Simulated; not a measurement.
**Alloy series in BP**

The parent structure is BP in the zinc blende structure (space group F-43m, No. 216; a = 4.5366 Å).

The other end (x = 1) is AlP in the zinc blende structure (space group F-43m, No. 216): 20.56 Å³/atom, gap 1.93 eV.

Al replaces a fraction x of B; each row is one arrangement (x, atoms in the cell, starting space group or random), fully relaxed.

Computed with plane-wave PAW DFT at the r2SCAN level (unnamed code 500 eV), without spin-orbit coupling.

Notes on the quantities. gap character: in this cell's own zone, which can be folded; bowing parameter b of this ordering: Eg = [1−x] Eg[0] + x Eg[1] − b x [1−x].

| case | gap character | bowing parameter b of this ordering | electron mass |
|---|---|---|---|
| base | – | – | 1.3 mₑ along k, 0.22 mₑ across (off the special points) |
| x(Al) = 0.25, 8 atoms, P-43m | indirect, Γ → a point along ⟨100⟩, about 0.2 Å⁻¹ from Γ | 1.9 eV | 0.84 mₑ along k, 0.25 mₑ across (off the special points) |
| x(Al) = 0.25, 8 atoms, I-42m | indirect, Γ → Γ–M (20 % along) | 2.1 eV | 1.2 mₑ along k, 0.24 mₑ across (off the special points) |
| x(Al) = 0.5, 4 atoms, R3m | indirect, Γ → k = (0.091, -0.455, -0.455) in the run's primitive reciprocal basis | 3.1 eV | – |
| x(Al) = 0.75, 8 atoms, I-42m | direct at Γ | 2.1 eV | 0.77 mₑ along c, 0.26 mₑ across (at Γ) |
| x(Al) = 0.75, 8 atoms, Pmm2 | direct at Γ | 2.7 eV | 0.24 mₑ along a, 0.29 mₑ along b, 1.1 mₑ along c (at Γ) |

These are small ordered cells, not random alloys; other orderings at the same x differ. Effective masses come from finite differences of ±0.01 Å⁻¹. Along k means along the line from Γ to the band edge. Stability against distortions was not tested. Labels are those of the standard path for the cell's own space group.
